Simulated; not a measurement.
Cd(GaSe2)2: energy against strain

Cd(GaSe2)2 (I-4, 25.251 Å³/atom and stress up to 0.01 GPa in the relaxed cell, c along z) under a strain ε along a (axis x), the other axes held. PBEsol in a plane-wave DFT program (PAW, default set), 420 eV, 8×8×8 Γ-centred mesh, Fermi-Dirac smearing 0.05 eV; ions are relaxed, or left where forces stay under 0.02 eV/Å, within the symmetry of each cell.

Here s stands for strain and y for E less E0.

```
strain (%)  E less E0 (meV/atom)
----------  --------------------
-3.00                          ?
-1.50                       0.96
-0.75                       0.24
0.00                        0.00
0.75                        0.24
1.50                        0.93
```

The 5 complete rows are fitted with a parabola, y against s. Least squares gives y = 0.003 - 0.0080·s + 0.4190·s². Residuals (row less fit): 0.002, -0.005, -0.003, 0.007, -0.004; standard error 0.007 (degrees of freedom: 2). Twice the quadratic coefficient over the volume, 2 × 0.4190 meV × 10⁴ × 0.1602 / 25.251 Å³, is the elastic constant C11 = 53.2 ± 0.4 GPa (± standard error of the fit, which holds the terms cut off).

Problem. Predict the withheld y at s = -3.00 from the fit, and compare with the calculation.

Solution. y = 0.003 - 0.0080 × (-3.00) + 0.4190 × (-3.00)² = 3.798 meV/atom. The calculation gives 3.93 meV/atom, 0.132 meV/atom above the prediction (3.4 % of the range of y in the table). The row lies outside the fitted rows, so this is an extrapolation. From the scatter of the fitted rows alone, a prediction at this place has a standard error of 0.029 meV/atom, so the miss is 4.6 times that.

A polynomial of degree 3 through the 8 other runs of the series gives 3.92 there, so most of the miss is curvature that the fit leaves out. The start is a measured cell from the literature; how it stands against other phases or cation orders wasn't checked. Rows are the converged runs of the series near zero and its far end; series whose fitted rows scatter by over a few per cent of the range, as at a crossing or softening among them, aren't shown in this form, nor equations of state whose B0' disagrees with the runs' pressures. Most that stay on the fit to the last digits aren't either.
